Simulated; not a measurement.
Start of a relaxation of fcc Ir (0 0 1) on anatase TiO2 (0 0 1) (film strained to the substrate, started from cuts of the bulks and a machine-learned relaxation; slabs Ti7O16 and Ir12, which can lie off the formulas), prepared with a machine-learned potential:…

```yaml
crystal:
  lattice:
    - [3.79876, 0.00000, 0.00476]
    - [0.00000, 3.79876, -0.00252]
    - [1.94005, -1.92088, 31.77976]
  atoms:
    - { symbol: Ti, position: [0.43258, 0.03660, 0.08844] }
    - { symbol: Ti, position: [0.84304, 0.15751, 0.31805] }
    - { symbol: O, position: [0.53944, 0.01866, 0.02181] }
    - { symbol: O, position: [0.47990, 0.54449, 0.10209] }
    - { symbol: O, position: [0.98683, 0.03090, 0.07950] }
    - { symbol: O, position: [0.42774, 0.07094, 0.15225] }
    - { symbol: Ti, position: [0.89026, 0.61987, 0.24087] }
    - { symbol: Ti, position: [0.43997, 0.57654, 0.16345] }
    - { symbol: O, position: [0.92295, 0.58470, 0.17844] }
    - { symbol: O, position: [0.88136, 0.12686, 0.25501] }
    - { symbol: O, position: [0.39673, 0.61309, 0.22810] }
    - { symbol: O, position: [0.85213, 0.65220, 0.30457] }
    - { symbol: Ti, position: [0.30466, 0.20288, 0.39525] }
    - { symbol: O, position: [0.33837, 0.16599, 0.33149] }
    - { symbol: O, position: [0.29862, 0.70666, 0.40801] }
    - { symbol: O, position: [0.81265, 0.19353, 0.38104] }
    - { symbol: O, position: [0.28070, 0.23120, 0.45764] }
    - { symbol: Ti, position: [0.73728, 0.72477, 0.54761] }
    - { symbol: Ti, position: [0.27528, 0.74842, 0.47267] }
    - { symbol: O, position: [0.76763, 0.73329, 0.48375] }
    - { symbol: O, position: [0.72037, 0.27726, 0.55621] }
    - { symbol: O, position: [0.24126, 0.77372, 0.53393] }
    - { symbol: O, position: [0.74420, 0.81922, 0.61422] }
    - { symbol: Ir, position: [0.45206, 0.11315, 0.72360] }
    - { symbol: Ir, position: [0.94942, 0.61625, 0.72353] }
    - { symbol: Ir, position: [0.98287, 0.08216, 0.66103] }
    - { symbol: Ir, position: [0.48625, 0.58486, 0.66170] }
    - { symbol: Ir, position: [0.38566, 0.17817, 0.84916] }
    - { symbol: Ir, position: [0.88656, 0.67729, 0.84927] }
    - { symbol: Ir, position: [0.91849, 0.14719, 0.78662] }
    - { symbol: Ir, position: [0.41780, 0.64662, 0.78672] }
    - { symbol: Ir, position: [0.32075, 0.24114, 0.97439] }
    - { symbol: Ir, position: [0.81808, 0.74582, 0.97469] }
    - { symbol: Ir, position: [0.84975, 0.21008, 0.91232] }
    - { symbol: Ir, position: [0.35355, 0.71276, 0.91221] }
```

All values below come from PBE (plane waves to 420 eV, PAW). No spin–orbit coupling; the runs are not spin-polarised. Its k-point mesh 8×8×1, Fermi–Dirac width 0.05 eV.

Held fixed: cell quantities a, b, gamma; free forces relaxed under 0.04 eV/Å.

Q: What does it relax into, and how much energy is released?

A: The energy falls by 0.544 eV, and the end has space group P1.

```yaml
crystal:
  lattice:
    - [3.79876, -0.00001, -0.00612]
    - [0.00000, 3.79876, -0.00373]
    - [1.84934, -1.93118, 31.57398]
  atoms:
    - { symbol: Ti, position: [0.44815, 0.03060, 0.08935] }
    - { symbol: Ti, position: [0.86405, 0.14879, 0.31798] }
    - { symbol: O, position: [0.53154, 0.02669, 0.01614] }
    - { symbol: O, position: [0.49040, 0.53549, 0.10104] }
    - { symbol: O, position: [0.00126, 0.01783, 0.07628] }
    - { symbol: O, position: [0.42763, 0.06190, 0.15140] }
    - { symbol: Ti, position: [0.90037, 0.60909, 0.24115] }
    - { symbol: Ti, position: [0.44432, 0.56864, 0.16422] }
    - { symbol: O, position: [0.92898, 0.57547, 0.17778] }
    - { symbol: O, position: [0.89388, 0.11599, 0.25454] }
    - { symbol: O, position: [0.40677, 0.60228, 0.22773] }
    - { symbol: O, position: [0.87058, 0.64187, 0.30461] }
    - { symbol: Ti, position: [0.32762, 0.18759, 0.39481] }
    - { symbol: O, position: [0.35777, 0.15589, 0.33136] }
    - { symbol: O, position: [0.32121, 0.69459, 0.40824] }
    - { symbol: O, position: [0.83400, 0.18055, 0.38143] }
    - { symbol: O, position: [0.29799, 0.21898, 0.45819] }
    - { symbol: Ti, position: [0.75576, 0.74036, 0.54656] }
    - { symbol: Ti, position: [0.29142, 0.73506, 0.47172] }
    - { symbol: O, position: [0.78551, 0.71874, 0.48453] }
    - { symbol: O, position: [0.75032, 0.29334, 0.55950] }
    - { symbol: O, position: [0.26161, 0.78217, 0.53494] }
    - { symbol: O, position: [0.72060, 0.82294, 0.61989] }
    - { symbol: Ir, position: [0.41801, 0.12969, 0.72459] }
    - { symbol: Ir, position: [0.92416, 0.62387, 0.72461] }
    - { symbol: Ir, position: [0.96049, 0.10613, 0.66305] }
    - { symbol: Ir, position: [0.44024, 0.58413, 0.66311] }
    - { symbol: Ir, position: [0.36191, 0.19163, 0.84924] }
    - { symbol: Ir, position: [0.86266, 0.69055, 0.84925] }
    - { symbol: Ir, position: [0.89236, 0.15921, 0.78679] }
    - { symbol: Ir, position: [0.39125, 0.65846, 0.78680] }
    - { symbol: Ir, position: [0.29236, 0.26489, 0.97290] }
    - { symbol: Ir, position: [0.81437, 0.74467, 0.97303] }
    - { symbol: Ir, position: [0.83573, 0.22644, 0.91144] }
    - { symbol: Ir, position: [0.32991, 0.72027, 0.91144] }
```
